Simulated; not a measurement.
Band offsets of HgS less AlAs at a (110) junction, both in the zinc blende type (HgS held in this type, which need not be the stable form) on the lattice of HgS, plain interfaces, from a 7/7 superlattice relaxed at PBE. Every level ran on that geometry; hybrids on coarser meshes.

Methods: PBE (plane waves to 420 eV, PAW); HSE06 (plane waves to 420 eV, PAW); HSE06 with spin-orbit coupling (plane waves to 420 eV, PAW). Geometries and values that name no level are of the first. Values not marked SOC have no spin–orbit coupling. Its k-point mesh 7×5×1, Fermi–Dirac width 0.01 eV. HSE06 ran on meshes of its own (5×4×5, 4×3×1, 4×3×4); its edges and gaps are taken over the mesh and over extra points off it, mostly where PBE has its edges.

| level | valence offset (eV) | conduction offset (eV) | alignment |
|---|---|---|---|
| HSE06 | -0.45 | -1.77 | – |
| HSE06+SOC | -0.44 | -1.77 | type III |

Question: Why is there no PBE row?

Answer: PBE closes the gap, or all but closes it, in a layer or in the superlattice, so band counts don't tell its edges and its line-up can't be trusted.
